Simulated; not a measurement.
Unnamed-code run on Pt₃Ti (P4mm, 4 atoms in the cell): self-consistent single point.

Computed with PBE (plane waves, PAW; the unnamed code).

```yaml
crystal:
  lattice:
    - [3.93960, 0.00000, 0.00000]
    - [0.00000, 3.93960, 0.00000]
    - [0.00000, 0.00000, 3.93960]
  atoms:
    - { symbol: Ti, position: [0.00000, 0.00000, 0.01269] }
    - { symbol: Pt, position: [0.00000, 0.50000, 0.50000] }
    - { symbol: Pt, position: [0.50000, 0.00000, 0.50000] }
    - { symbol: Pt, position: [0.50000, 0.50000, 0.00000] }
```

Reference input (self-consistent single point, DFT, PBE, plane waves, default PAW files): basis.ecutwfc = 420 eV; kpoints.mp_grid.grid = 7 7 7; hamiltonian.xc = pbe; hamiltonian.pseudopotentials = {kind: paw} (the program's default PAW files); scf.occupations.method = gaussian; scf.occupations.width = 0.1 eV. This run's input differs from it in these lines:

Unnamed-code input:
```diff
@@ -12,3 +12,3 @@
 basis:
-  ecutwfc: 420.0
+  ecutwfc: 505.0
 kpoints:
```

Output (repeated stretches shortened):

```
SCF iter   1: F=—  HF=-40072.147873 eV  |F-HF|=—  |Δ(HF+E_count)|=         —  Δρ=1.39e-2  dr2=1.67e-1  ethr=1.77e-3  ⟨swp⟩=5.0  Hψ=5129  notcnv=0
all-band conjugate gradients solve this SCF's bands
preconditioner: auto → Resta (q_TF=auto, 2.763 Å⁻¹)
SCF iter   2: F=—  HF=-40072.140328 eV  |F-HF|=—  |Δ(HF+E_count)|=   7.55e-3  Δρ=7.12e-3  dr2=4.68e-2  ethr=2.53e-4  ⟨swp⟩=2.0  Hψ=2085  notcnv=0  defer=10
SCF iter   3: F=—  HF=-40072.136898 eV  |F-HF|=—  |Δ(HF+E_count)|=   3.43e-3  Δρ=6.75e-4  dr2=1.38e-4  ethr=7.09e-5  ⟨swp⟩=1.3  Hψ=1580  notcnv=0  defer=10
SCF iter   4: F=—  HF=-40072.136935 eV  |F-HF|=—  |Δ(HF+E_count)|=   3.75e-5  Δρ=1.64e-4  dr2=2.31e-5  ethr=2.09e-7  ⟨swp⟩=2.0  Hψ=2311  notcnv=0  defer=10
SCF iter   5: F=—  HF=-40072.136916 eV  |F-HF|=—  |Δ(HF+E_count)|=   1.96e-5  Δρ=3.27e-5  dr2=5.37e-7  ethr=3.49e-8  ⟨swp⟩=1.5  Hψ=1567  notcnv=0  defer=10
SCF iter   6: F=-40072.136916 eV  HF=-40072.136916 eV  |F-HF|=2.92e-8  |Δ(HF+E_count)|=   6.74e-9  Δρ=7.69e-6  dr2=4.47e-8  ethr=1.52e-10  ⟨swp⟩=7.5  Hψ=6106  notcnv=0
SCF 1 converged in 6 iterations: F = -40072.136916 eV  dr2 = 4.47e-8
Free energy (F): -40072.136916 eV
Internal energy: -40072.129686 eV  (E = F + TS)
E sigma→0 (E₀):  -40072.133301 eV
Entropy (-TS):   -0.007230 eV (-1.808 meV/atom)
Fermi energy:    21.710645 eV
--- Forces (eV/Å), atoms counted from 1 ---
  atom   1  Ti    -0.00000000     0.00000000    -0.19965286
  atom   2  Pt     0.00000000     0.00000000     0.07762416
  atom   3  Pt     0.00000000     0.00000000     0.07762416
  atom   4  Pt     0.00000000     0.00000000     0.04442645
--- Stress (GPa, compression-positive) ---
        1.593626       0.000000       0.000000
        0.000000       1.593626       0.000000
        0.000000       0.000000       1.629512
  P = ⅓ Tr σ = 1.6056 GPa (16.056 kbar)
  The stress holds the Pulay correction. Without it, at fixed plane waves, as pw.x and ABINIT print it: P = 1.5773 GPa
```

The run converged in 6 iterations. Against the reference run the free energy falls by 1.6 meV/atom, the pressure moves little (1.62 to 1.61 GPa) and the largest force stays at 0.200 eV/Å.

The starting cell has typed, rounded lattice constants, without a prior relaxation at this level. Its lattice was rescaled by up to half a per cent. One atom was moved a little off its site on purpose. Spin polarisation is off. The unnamed code's pressure includes its estimate of the finite-basis (Pulay) stress.
